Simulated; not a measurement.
**By hand: formation energy of MoPt (CsCl type, Pm-3m) from the elements**

This concerns the formation energy of MoPt (CsCl type, Pm-3m) from the elements. Reaction: Pt (fcc) + Mo (bcc) → MoPt (CsCl type). A negative value means that the right-hand side lies lower. The value is per atom of the solid.

MoPt (CsCl type, Pm-3m), 2 atoms in the cell; this is a structure built by hand that this text hasn't matched to a measured one; spin state with PBE: run without spin. Conventional cell: a = b = c = 3.1779 Å, α = β = γ = 90.00°.

Method: PAW, neutral cells at 0 K with nuclei at rest, on structures from PBE. The program runs with its default PAW set. Other levels take these structures. The lattices are those relaxed with PBE, so at other levels the solids can be strained, which adds to the spread. A D4 dispersion term was computed beside r2SCAN and is taken off here; LDA was run without one. The runs are scalar-relativistic, without spin-orbit coupling.

Total energies of the cells in eV, at zero smearing width. They compare only within one column; the weights balance every element.

| cell | atoms | weight | r2SCAN | LDA |
|---|---|---|---|---|
| MoPt (CsCl type) | 2 | +1 | -17503.81701 | -17087.28951 |
| Pt (fcc) | 1 | −1 | -12536.78106 | -12244.94236 |
| Mo (bcc) | 1 | −1 | -4967.59646 | -4842.82981 |

r2SCAN: (-17503.81701) − (-12536.78106) − (-4967.59646) = 0.561 eV; dividing by 2 atoms gives 0.28 eV/atom.

LDA: (-17087.28951) − (-12244.94236) − (-4842.82981) = 0.483 eV; dividing by 2 atoms gives 0.24 eV/atom.

What follows from the r2SCAN value: A formula unit of MoPt has 2 atoms, so it forms with 0.2803 × 2 = 0.561 eV, or 54.1 kJ/mol at 96.485 kJ/mol per eV.
